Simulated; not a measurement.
Consider interstitial C in bcc Ta, neutral cell. Level of theory: PBE, PAW (plane waves to 420 eV).

36-site cell (3×3×2 conventional cells) at the relaxed PBE lattice, a 2×2×3 k-point mesh shifted by half a step, smearing 0.10 eV, spin-restricted, no finite-size correction. Static, classical nuclei. Spin-orbit coupling is left out. Sites that were not tried may lie lower.

Barriers: single points on a 3×3×4 k-point mesh shifted by half a step at the bands' geometries (they differ from the bands' own by up to 0.10 eV, and are uncertain by about as much).

The step: several atoms move together, C the farthest; the atom moves 1.65 Å along (0.00, 0.50, 0.00) of the unit cell; the moving atom starts with neighbours 2 Ta at 2.04, 4 Ta at 2.24 Å and ends with 2 Ta at 1.99, 4 Ta at 2.24 Å. Both ends are octahedral sites, equivalent in bulk bcc Ta but not in this cell: the two nearest Ta lie along a long side of the cell at the start and along its short side at the end.

Task: What migration barrier of this step does PBE, PAW give?

Result: 1.50 eV forward and 1.14 eV backward in this cell. The difference between the two is an artefact of the small cell with unequal sides: in bulk Ta both directions have the same barrier. At the saddle the moving atom has neighbours 2 Ta at 2.03, 2 Ta at 2.05 Å. The saddle point's order was not checked, and it lies on a symmetry element of the cell, where a band can be held.
